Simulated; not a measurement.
Consider this model of hydrogenated liquid or glassy (it is in mid-quench) carbon (C60H8). The frame is taken from the quench, at a set temperature of 1575 K (mean kinetic temperature of the ramp that ends there 1648 K), run with the CHGNet potential and a short-range wall. The volume is set by the preparation, not predicted. It is a model cell: composition and starting density were chosen by hand, and all elements were melted together. Levels lie close to the Fermi energy in this frame, and no moments were tried. The stretch lasted under a few ps.

```
C15H2
1.0
    8.66651     0.00000     0.00000
    0.00000     8.66651     0.00000
    0.00000     0.00000     8.66651
C H
60 8
Direct
  0.80511   0.65936   0.82356
  0.83268   0.52542   0.59967
  0.02988   0.15699   0.79334
  0.86767   0.41102   0.86162
  0.78105   0.37666   0.54296
  0.79842   0.80864   0.76552
  0.21874   0.73927   0.92745
  0.23298   0.70858   0.31572
  0.82699   0.10019   0.48648
  0.61703   0.23302   0.32589
  0.39849   0.37470   0.82570
  0.27814   0.71082   0.61910
  0.87886   0.87347   0.37248
  0.43543   0.30080   0.67996
  0.25438   0.82527   0.21084
  0.24078   0.56681   0.92766
  0.23236   0.78716   0.75268
  0.13202   0.16729   0.53114
  0.80794   0.18613   0.99351
  0.27468   0.95112   0.45563
  0.78963   0.98110   0.26911
  0.75904   0.95658   0.81976
  0.18737   0.55740   0.28068
  0.70413   0.29877   0.03081
  0.77560   0.73986   0.09895
  0.78546   0.64138   0.23410
  0.19178   0.02550   0.56884
  0.14114   0.00150   0.00217
  0.77158   0.44719   0.97530
  0.85471   0.80814   0.62211
  0.30976   0.55821   0.64224
  0.85763   0.23007   0.57018
  0.40212   0.44358   0.58917
  0.86975   0.53363   0.75012
  0.76644   0.62301   0.97421
  0.12831   0.05052   0.83656
  0.42226   0.41667   0.28525
  0.85154   0.70378   0.37511
  0.74005   0.10600   0.34340
  0.65243   0.36613   0.43880
  0.54469   0.31001   0.05400
  0.20071   0.95637   0.72668
  0.79023   0.90707   0.11426
  0.29920   0.47397   0.20284
  0.87456   0.93400   0.50684
  0.12687   0.14185   0.09950
  0.31895   0.49055   0.05055
  0.93019   0.25036   0.89398
  0.28726   0.77189   0.47315
  0.02207   0.24317   0.63337
  0.17737   0.11320   0.25366
  0.20381   0.86147   0.05478
  0.52003   0.31372   0.20848
  0.31721   0.51114   0.80751
  0.43516   0.39550   0.97898
  0.78178   0.00534   0.98048
  0.13390   0.20920   0.37895
  0.47215   0.42574   0.43584
  0.25338   0.97808   0.30669
  0.87499   0.65624   0.51969
  0.85741   0.55903   0.18756
  0.67028   0.61716   0.27956
  0.55166   0.25015   0.69239
  0.07326   0.55687   0.21936
  0.08856   0.24681   0.05460
  0.06634   0.37923   0.66076
  0.71040   0.04796   0.76770
  0.10384   0.32565   0.31699
```

Computed with PBE, scalar-relativistic without spin-orbit coupling (plane waves to 420 eV, PAW). Sampling: one k-point at (1/4, 1/4, 1/4); Fermi-Dirac width 0.1 eV; no spin polarisation. One k-point is coarse where levels lie close to the Fermi energy, as here: forces can move by some tenths of an eV/Å on a denser mesh.

Task: What static pressure (without the ions' kinetic part) does the frame have on this sampling and cutoff?

Result: 6.97 GPa

Task: Which atoms bear the largest forces, and how large is the r.m.s. force component?

Result: C21 (7.84 eV/Å along [0.33, -0.82, -0.47]), C3 (7.79 eV/Å along [-0.44, 0.90, -0.07]), C22 (7.32 eV/Å along [0.17, -0.21, 0.96]), C54 (7.24 eV/Å along [-0.41, 0.02, -0.91]), C45 (7.22 eV/Å along [0.06, 0.37, 0.93]), C17 (6.95 eV/Å along [-0.13, 0.85, 0.51]), C33 (6.83 eV/Å along [0.34, -0.54, -0.77]), C16 (6.77 eV/Å along [0.00, 0.83, 0.55]). The r.m.s. component is 2.46 eV/Å.
